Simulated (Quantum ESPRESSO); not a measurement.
**How a calculation on a (001) slab of PbSe (cut from a parent of space group no. 225; 4 atoms in the cell) responds to its settings**

```
PbSe
1.0
    4.37109     0.00000     0.00000
   -4.37109     4.37109     0.00000
    0.00000     0.00000    17.09080
Pb Se
2 2
Direct
  0.00163   0.99275   0.59247
  0.00929   0.50709   0.40624
  0.00468   0.50552   0.59305
  0.98439   0.99464   0.40824
```

Base run A: PBE, GBRV 1.5 ultrasoft (PBE) pseudopotentials (Quantum ESPRESSO), self-consistent single point.

Its settings: ecutwfc = 40 Ry; ecutrho = 200 Ry; occupations = smearing; smearing = fermi-dirac; degauss = 0.0073499 Ry; mixing_mode = local-TF; potentials = {Pb: pb_pbe_v1.uspp.F.UPF, Se: se_pbe_v1.uspp.F.UPF}; K_POINTS = automatic 6 4 1 0 0 0; conv_thr = 1e-09 Ry; mixing_beta = 0.3.

The starting cell comes from a database of computed structures (which also holds hypothetical and non-ambient phases and stackings), without a prior relaxation at this level. The slab is cut from that crystal, and its faces are unrelaxed. Its atoms were displaced at random. Spin-orbit coupling is off. Spin polarisation is off, though cut faces can carry moments; a gap of a slab can lie between surface states.

ΔF is the free energy per atom less that of run A. 

| run | K_POINTS | ΔF (meV/atom) | largest force (eV/Å) | gap on the mesh (eV) | k-points |
|---|---|---|---|---|---|
| A | automatic 6 4 1 0 0 0 | 0.00 | 0.772 | 1.230 | 32 |
| B | automatic 3 3 1 0 0 0 | -49.8 | 0.754 | 1.866 | 5 |
| C | automatic 4 3 1 0 0 0 | -43.4 | 0.755 | 1.772 | 16 |
| D | automatic 5 4 1 0 0 0 | -5.6 | 0.768 | 1.232 | 33 |

Run C against A: The free energy drops by 43.4 meV/atom, the largest force goes from 0.772 to 0.755 eV/Å and the gap on the mesh goes from 1.230 to 1.772 eV.

Run B against A: The free energy goes down by 49.8 meV/atom, the largest force goes from 0.772 to 0.754 eV/Å and the gap on the mesh goes from 1.230 to 1.866 eV.
